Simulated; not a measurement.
Base system: TaS2 in the CdI2 type structure (space group P-3m1, No. 164; a = 3.3294 Å, c = 5.7862 Å; layered, stacked along the Cartesian z axis).

(Cell as relaxed with PBE-D3(BJ).)

Levels (PAW, earlier PAW set): PBE-D3(BJ) (420 eV, scalar-relativistic without spin-orbit coupling); r2SCAN+rVV10 (500 eV, without spin-orbit coupling).

Each level relaxes its own structure.

| base | PBE-D3(BJ) | r2SCAN+rVV10 |
|---|---|---|
| volume per atom | 18.52 Å³ | 19.49 Å³ |
| lattice parameter a | 3.329 Å | 3.367 Å |
| band gap | zero | zero |

Perturbation: cell and atoms relaxed at a pressure of 75 GPa.

| quantity | PBE-D3(BJ) | r2SCAN+rVV10 |
|---|---|---|
| c/a ratio | 1.686 | 1.669 |
| volume per atom | 11.96 Å³ | 12.31 Å³ |

PBE-D3(BJ)'s c/a ratio lies 0.017 above r2SCAN+rVV10's; PBE-D3(BJ)'s volume per atom lies 0.344 Å³ below r2SCAN+rVV10's (2.8 %). Neither level is exact; r2SCAN+rVV10 is the comparison here, not a measurement.

Load acts through the strain it causes; cell and atoms are relaxed under it. Stability against distortions was not tested. No other phases were tried under pressure. All final runs are without spin polarisation. An odd electron count without spin: TaS2.
